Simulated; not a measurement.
Start from MgTe in the wurtzite structure (space group P6_3mc, No. 186; a = 4.608 Å, c = 7.501 Å).

Now apply this change: cell and atoms relaxed at a pressure of 7.5 GPa.

Levels (PAW): PBE (420 eV, no spin-orbit coupling); PBE+SOC (420 eV, noncollinear with spin-orbit coupling).

The geometry is relaxed with PBE.

| Quantity | Value |
|---|---|
| PBE smallest direct gap | 3.12 eV |
| PBE lowest conduction level above the VBM at special points | M 3.10 eV; Γ 3.12 eV; L 3.28 eV; K 3.30 eV |

### Question
What does PBE+SOC give at this geometry for the smallest direct gap and the lowest conduction level above the VBM at special points?

### Answer
The smallest direct gap shrinks by 0.27 eV to 2.85 eV; the lowest conduction level above the VBM at special points becomes M 2.83 eV; Γ 2.85 eV; L 3.01 eV; K 3.02 eV (PBE: M 3.10 eV; Γ 3.12 eV; L 3.28 eV; K 3.30 eV).

Single points use the geometry relaxed with PBE. Differences between runs with and without spin-orbit coupling are approximate. With Te present, leaving out spin-orbit coupling can change the band edges. Load acts through the strain it causes; cell and atoms are relaxed under it. No phonon test of stability was made. Tetrahedral semiconductors of this kind turn to denser phases somewhere between about 1 and 50 GPa; those were not computed, so compressed cells here can lie past the real transition.
